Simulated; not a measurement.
A geometry from early in the relaxation of a constructed model of the (111) surface of silicon, Si trimer, 2x2 (bottom of the slab: 4 H on 4 bottom sites).

```yaml
crystal:
  lattice:
    - [7.73575, 0.00000, 0.00000]
    - [-3.86787, 6.69935, 0.00000]
    - [0.00000, 0.00000, 30.00000]
  atoms:
    - { symbol: Si, position: [0.00000, 0.00000, 0.31771] }
    - { symbol: Si, position: [0.50000, 0.00000, 0.31771] }
    - { symbol: Si, position: [0.00000, 0.50000, 0.31771] }
    - { symbol: Si, position: [0.50000, 0.50000, 0.31771] }
    - { symbol: Si, position: [0.16667, 0.33333, 0.34403] }
    - { symbol: Si, position: [0.66667, 0.33333, 0.34403] }
    - { symbol: Si, position: [0.16667, 0.83333, 0.34403] }
    - { symbol: Si, position: [0.66667, 0.83333, 0.34403] }
    - { symbol: Si, position: [0.16667, 0.33333, 0.42298] }
    - { symbol: Si, position: [0.66667, 0.33333, 0.42298] }
    - { symbol: Si, position: [0.16667, 0.83333, 0.42298] }
    - { symbol: Si, position: [0.66667, 0.83333, 0.42298] }
    - { symbol: Si, position: [0.33333, 0.16667, 0.44930] }
    - { symbol: Si, position: [0.83333, 0.16667, 0.44930] }
    - { symbol: Si, position: [0.33333, 0.66667, 0.44930] }
    - { symbol: Si, position: [0.83333, 0.66667, 0.44930] }
    - { symbol: Si, position: [0.33333, 0.16667, 0.52825] }
    - { symbol: Si, position: [0.83333, 0.16667, 0.52825] }
    - { symbol: Si, position: [0.33333, 0.66667, 0.52825] }
    - { symbol: Si, position: [0.83333, 0.66667, 0.52825] }
    - { symbol: Si, position: [0.00000, 0.00000, 0.55457] }
    - { symbol: Si, position: [0.50000, 0.00000, 0.55457] }
    - { symbol: Si, position: [0.00000, 0.50000, 0.55457] }
    - { symbol: Si, position: [0.50000, 0.50000, 0.55457] }
    - { symbol: Si, position: [0.00000, 0.00000, 0.63352] }
    - { symbol: Si, position: [0.50000, 0.00000, 0.63352] }
    - { symbol: Si, position: [0.00000, 0.50000, 0.63352] }
    - { symbol: Si, position: [0.50000, 0.50000, 0.63352] }
    - { symbol: Si, position: [0.16667, 0.33333, 0.65984] }
    - { symbol: Si, position: [0.66667, 0.33333, 0.65984] }
    - { symbol: Si, position: [0.16667, 0.83333, 0.65984] }
    - { symbol: Si, position: [0.66667, 0.83333, 0.65984] }
    - { symbol: H, position: [0.00000, 0.00000, 0.26838] }
    - { symbol: H, position: [0.50000, 0.00000, 0.26838] }
    - { symbol: H, position: [0.00000, 0.50000, 0.26838] }
    - { symbol: H, position: [0.50000, 0.50000, 0.26838] }
    - { symbol: Si, position: [0.09566, 0.40434, 0.73162] }
    - { symbol: Si, position: [0.09566, 0.69132, 0.73162] }
    - { symbol: Si, position: [0.80868, 0.40434, 0.73162] }
```

Slab: 39 atoms, 13.9 Å thick at the start with caps and adatoms (thin: gaps and levels are the slab's own); k 4x4x1, smearing 0.025 eV, dipole-corrected; one frame; held to the start's symmetry, so lower structures may exist; no spin (no spin-polarised run to compare, though such a face may carry moments), no spin-orbit, no U.

### Question
Which of the free atoms feel forces over three tenths of the largest with PBE, and what are they? Held atoms (counted from 1): 1, 2, 3, 4, 5, 6, 7, 8.

### Answer


```csv
atom,Fx (eV/Å),Fy,Fz
Si37,1.36,-0.79,0.17
Si38,0.00,1.58,0.17
Si39,-1.36,-0.79,0.17
Si27,0.00,0.00,-0.69
```
